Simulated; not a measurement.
Consider SiS$_{2}$ (space group I-42d, No. 122; a = 5.556 Å, c = 8.694 Å).

Calculations: r2SCAN (plane waves to 500 eV, PAW, no spin-orbit coupling), earlier PAW set.

Base values:

```
Property                   Result
---------------  ----------------
Volume per atom          22.37 Å³
c/a ratio                   1.565
Gap character    indirect, S₀ → Γ
```

Now apply this change: hydrostatic tension (pressure −1 GPa).

### Question
What does the calculation give for the volume per atom, c/a ratio and gap character after the change?

### Answer
The volume per atom grows by 0.866 Å³ to 23.23 Å³; the c/a ratio drops by 0.028 to 1.537; the gap character stays indirect, S₀ → Γ (the point S is equivalent to S₀ by symmetry).

Load acts through the strain it causes; cell and atoms are relaxed under it. Gaps are read on the SCF mesh and a high-symmetry path. Whether these cells are dynamically stable was not tested.

The program is a first-principles code.
